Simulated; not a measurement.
The parent structure is MgS in the rock salt structure (space group Fm-3m, No. 225; a = 5.129 Å). Axes: x, y, z lie along the cube axes.

Structures relaxed with plane-wave PAW DFT at the LDA level (unnamed code 420 eV), without spin-orbit coupling.

Base:

Simulated powder pattern, Cu Kα1, λ = 1.54056 Å (kinematic, ideal powder, no thermal factors, no anomalous dispersion; the 8 strongest lines at most, above 2 %, up to 2θ = 90°):

```json
[
 {"2θ (°)": "30.15", "I/Imax (%)": "3.6", "hkl": "(111)"},
 {"2θ (°)": "34.96", "I/Imax (%)": "100", "hkl": "(200)"},
 {"2θ (°)": "50.27", "I/Imax (%)": "65", "hkl": "(220)"},
 {"2θ (°)": "62.69", "I/Imax (%)": "21", "hkl": "(222)"},
 {"2θ (°)": "73.84", "I/Imax (%)": "9.7", "hkl": "(400)"},
 {"2θ (°)": "84.38", "I/Imax (%)": "27", "hkl": "(420)"}
]
```

Modification: compressive biaxial strain of 2.50 % in the plane normal to [001], as in epitaxy on a mismatched substrate; the out-of-plane cell vector and the atoms relax.

Question: Where do the lines fall after the change?

Answer: 
Simulated powder pattern, Cu Kα1, λ = 1.54056 Å (kinematic, ideal powder, no thermal factors, no anomalous dispersion; the 8 strongest lines at most, above 2 %, up to 2θ = 90°):

```tsv
2θ (°)	I/Imax (%)	hkl
34.47	56	(002)
35.88	100	(200)
50.61	69	(202)
51.65	32	(220)
63.59	33	(222)
83.81	15	(204)
86.26	14	(402)
87.07	14	(420)
```

The indices refer to the base's conventional cell; one index is shown for lines that coincide. The space group is now I4/mmm (No. 139).

No phonon test of stability was made.
